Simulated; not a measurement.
## Effect of uniaxial strain ε_zz = −0.58 % on BP

Take BP in the zinc blende structure (space group F-43m, No. 216; a = 4.536 Å) as the base. Axes: x, y, z lie along the cube axes.

It is then changed as follows: uniaxial strain ε_zz = −0.58 %, all other strain components held at zero, atoms relaxed at fixed cell.

The values are results of r2SCAN, scalar-relativistic without spin-orbit coupling, earlier PAW set, not measurements. Settings: 12×12×12 k-points, 0.05 eV Fermi–Dirac smearing.

* **Volume per atom**: 11.60 Å³ (base 11.67 Å³)
* **Space group**: I-4m2 (No. 119) (base F-43m (No. 216))
* **Energy relative to the base (free energy F)**: +0.4 meV/atom
* **Pressure (mean of the normal stresses, compression positive)**: 9.9 kbar (base 0.0 kbar)
* **Band gap**: 1.31 eV (base 1.41 eV)
* **Gap character**: indirect, Γ → k = (0.417, 0.417, 0) in the run's primitive reciprocal basis
* **Smallest direct gap**: 3.54 eV (base 3.60 eV)
* **Electron mass**: 1.3 mₑ along k, 0.22 mₑ across (off the special points) (base 1.3 mₑ along k, 0.22 mₑ across (off the special points))
* **Hole mass**: 0.32 mₑ along z, 0.24 mₑ across (at Γ)
* **Valence-band top at Γ (three highest levels, from the VBM)**: 0.00, -0.06, -0.06 eV (base 0.00, 0.00, 0.00 eV)
* **Valley order (the lowest conduction-band minima on the path, energy above the VBM, named in the base's zone)**: a point along [001], about 1.1 Å⁻¹ from Γ 1.32 eV; a point along [100], about 1.1 Å⁻¹ from Γ 1.40 eV (base a point along ⟨100⟩, about 1.2 Å⁻¹ from Γ 1.41 eV). The strained cell's path is sampled more coarsely, so the valley's apparent shift from 1.2 to 1.1 Å⁻¹ is no effect of strain, and its energy can lie slightly above the band gap
* **Stress (xx, yy, zz, yz, xz, xy; compression positive)**: (0.43, 0.43, 2.10, 0.00, 0.00, 0.00) GPa

Final structure:

```
CELL_PARAMETERS angstrom
      0.00000     2.26820     2.25504
      2.26820     0.00000     2.25504
      2.26820     2.26820     0.00000
ATOMIC_POSITIONS crystal
  P  0.75000 0.75000 0.75000
  B  0.00000 0.00000 0.00000
```

Cost of the whole job for the changed cell (relaxation, final SCF and bands): around 40 core-seconds (rough).

Masses are band curvatures over ±0.01 Å⁻¹ around the edge. Along k means along the line from Γ to the band edge. Stability against distortions was not tested. Labels are those of the standard path for the cell's own space group.
